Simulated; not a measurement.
The parent structure is WO$_{3}$ (space group P4/nmm, No. 129; a = 5.315 Å, c = 3.933 Å). Axes: x, y, z lie along a, b, c of the conventional cell.

All numbers come from Kohn–Sham DFT with the PBEsol functional, run with PAW and 420 eV plane waves, no spin-orbit coupling.

Before the change:

- Lowest conduction-band minimum: Γ, 0.57 eV above the VBM
- Pressure: 0.0 kbar
- Shortest interatomic distance: 1.755 Å

One thing is altered: the cell is compressed by 1.82 % along y with no lateral relaxation; the atoms relax in the strained cell.

Predict where the lowest conduction-band minimum lies now, and its energy above the VBM.

The lowest conduction-band minimum stays at Γ, and its energy above the VBM hardly changes, from 0.57 eV to 0.58 eV.

What does the calculation give for the largest internal atomic displacement after the change?

The largest internal atomic displacement comes out as 0.024 Å.

How does this affect the pressure?

The pressure (mean of the normal stresses, compression positive) goes from zero to 39.7 kbar.

How does this affect the shortest interatomic distance?

The shortest interatomic distance falls by 0.0042 Å (1.755 Å → 1.750 Å).

Spin-orbit coupling, missing from the scalar runs, can matter with W. The levels and masses belong to the bands next to the band gap. Whether these cells are dynamically stable was not tested.
